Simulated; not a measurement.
# HfSi2: response to strain

The parent structure is HfSi2 (space group Cmcm, No. 63; a = 3.6828 Å, b = 14.5980 Å, c = 3.6582 Å). Axes: x, y, z lie along a, b, c of the conventional cell.

Strains are applied to the cell and any free atomic positions relax; under biaxial strain the out-of-plane vector relaxes too; under stress the whole cell relaxes.

All numbers come from PBE (PAW; 420 eV plane waves; without spin-orbit coupling).

Notes on the quantities. pressure: mean of the normal stresses, compression positive; energy relative to the base: free energy F.

```tsv
variant	pressure	energy relative to the base	shortest interatomic distance
base	0.0 GPa	0 meV/atom	2.421 Å
biaxial strain −4.98 %, plane normal [001], relaxed out of plane	8.9 GPa	+65 meV/atom	2.446 Å
biaxial strain −4.33 %, plane normal [001], relaxed out of plane	7.7 GPa	+49 meV/atom	2.440 Å
isotropic strain −1.21 %	5.2 GPa	+9.2 meV/atom	2.400 Å
uniaxial strain ε_xx = −5.13 %	8.2 GPa	+35 meV/atom	2.391 Å
uniaxial strain ε_xx = +2.01 %	-2.6 GPa	+4.7 meV/atom	2.431 Å
tensor shear ε_xy = +1.31 %	0.1 GPa	+3.8 meV/atom	2.422 Å
uniaxial stress, 8 GPa compression along z	–	+14 meV/atom	2.393 Å
```

Without a gap, meshes like the base's 13×13×13 leave anisotropic stresses uncertain by several tenths of a GPa, and small strain energies with them. Beyond what the load breaks, stability against distortions was not tested. All final runs are without spin polarisation.
